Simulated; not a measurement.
We consider LiGaO2 (R-3m, No. 166, 4 atoms in the cell; start mp-8002; a measured phase of this formula has another space group), described by r²SCAN-D4 (PAW).

Run with plane-wave cutoff 500 eV, 16×16×16 k mesh, gaussian smearing 0.02 eV, scalar-relativistic PAW data made under PBE.

Cell (relaxed at this level):

```xyz
4
Lattice="1.4500 0.8371 4.7758 -1.4500 0.8371 4.7758 0.0000 -1.6743 4.7758" Properties=species:S:1:pos:R:3 pbc="T T T"
Li     0.0000     0.0000     0.0000
Ga     0.0000     0.0000     7.1637
O      0.0000     0.0000    10.8617
O      0.0000     0.0000     3.4656
```

Q: Estimate the band gap that the calculation returns.

A: 
* **band gap**: 4.96 eV (on the SCF k mesh)

Note: the relaxation could not lower the start's symmetry, so the cell can be a saddle point above a distorted one.

Spin–orbit coupling is not included.

Computed values are for the static lattice.

A start named mp-… is a Materials Project structure, which need not be a measured phase.
